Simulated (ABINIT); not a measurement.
A self-consistent single point of C (P6_3/mmc, 4 atoms in the cell) with ABINIT.

Method of the run: PBEsol, PAW (JTH v2.0 PBE PAW, files made for PBE) (plane waves; ABINIT 10.0.3).

```
CELL_PARAMETERS angstrom
      1.23000    -2.13042     0.00000
      1.23000     2.13042     0.00000
      0.00000     0.00000     6.71000
ATOMIC_POSITIONS crystal
  C  0.00000 0.00000 0.25000
  C  0.00000 0.00000 0.75000
  C  0.33333 0.66667 0.25000
  C  0.66667 0.33333 0.75000
```

Reference input (self-consistent single point, DFT, PBE, plane waves, PAW (JTH v2.0 PBE PAW)): pseudos = [C.GGA_PBE-JTH.xml]; ecut = 42 Ry; pawecutdg = 84 Ry; pawxcdev = 0; ixc = 11; occopt = 7; tsmear = 0.00499791 Ha; ngkpt = 15 15 5; nshiftk = 1; shiftk = 0 0 0; potentials = JTH v2.0 PBE PAW; nband = 13. This run's input differs from it in these lines:

```diff
@@ -21,3 +21,3 @@
 pawxcdev 0
-ixc 11
+ixc -116133
 occopt 7
```

Output, abridged:

```
--- !BeginCycle
solver: {iscf: 17, nstep: 50, nline: 4, wfoptalg: 10, }
tolerances: {tolvrs: 1.00E-11, }
...

     iter   Etot(hartree)      deltaE(h)  residm     nres2
 ETOT  1  -22.965389874028    -2.297E+01 8.951E-02 2.338E+01
 ETOT  2  -22.923637728561     4.175E-02 5.868E-03 2.373E+00
 ETOT  3  -22.914600403236     9.037E-03 3.007E-03 7.996E-02
 ETOT  4  -22.914860380972    -2.600E-04 1.930E-03 1.126E-02
 ETOT  5  -22.914873062150    -1.268E-05 2.216E-04 1.666E-03
   [... 3 lines left out ...]
 ETOT  9  -22.914887176282     4.086E-11 6.629E-05 1.527E-08
 ETOT 10  -22.914887176282    -1.883E-13 1.744E-04 3.704E-10
 ETOT 11  -22.914887176282    -4.228E-13 5.900E-05 1.274E-11
 ETOT 12  -22.914887176282     3.517E-13 1.234E-04 2.846E-13
 At SCF step   12       nres2   =  2.85E-13 < tolvrs=  1.00E-11 =>converged.

 Cartesian components of stress tensor (hartree/bohr^3)
  sigma(1 1)=  3.14775562E-05  sigma(3 2)=  0.00000000E+00
  sigma(2 2)=  3.14775560E-05  sigma(3 1)=  0.00000000E+00
  sigma(3 3)= -6.26193393E-05  sigma(2 1)=  0.00000000E+00

 ----iterations are completed or convergence reached----

 reduced coordinates (array xred) for    4 atoms
       0.000000000000      0.000000000000      0.250000000000
       0.000000000000      0.000000000000      0.750000000000
       0.333333333333      0.666666666667      0.250000000000
       0.666666666667      0.333333333333      0.750000000000
 cartesian forces (eV/Angstrom) at end:
    1      0.00000000000000    -0.00000000000000    -0.00000000000000
   [... lines left out ...]
 Fermi (or HOMO) energy (hartree) =   0.18206   Average Vxc (hartree)=  -0.38987
 Fermi (or HOMO) energy (eV) =   4.95411   Average Vxc (eV)= -10.60887
   [... lines left out ...]
'-kT*entropy'       : -5.15272935545433E-05
total_energy        : -2.29148869520327E+01
total_energy_eV     : -6.23545784960267E+02
...

-Cartesian components of stress tensor (GPa)         [Pressure= -3.2929E-03 GPa]
- sigma(1 1)=  9.26101520E-01  sigma(3 2)=  0.00000000E+00
- sigma(2 2)=  9.26101515E-01  sigma(3 1)=  0.00000000E+00
- sigma(3 3)= -1.84232426E+00  sigma(2 1)=  0.00000000E+00

 Calculation completed.
```

The run converged in 12 iterations. Against the reference run the pressure goes from 3.25 to 0.00 GPa. This zero is no equilibrium: tension in the plane (0.93 GPa) cancels compression along c (1.84 GPa) in the average. The crystal is graphite, and neither functional includes the dispersion that binds its layers.

The starting cell has typed, rounded lattice constants, without a prior relaxation at this level. The potentials were made for another functional than the one used.
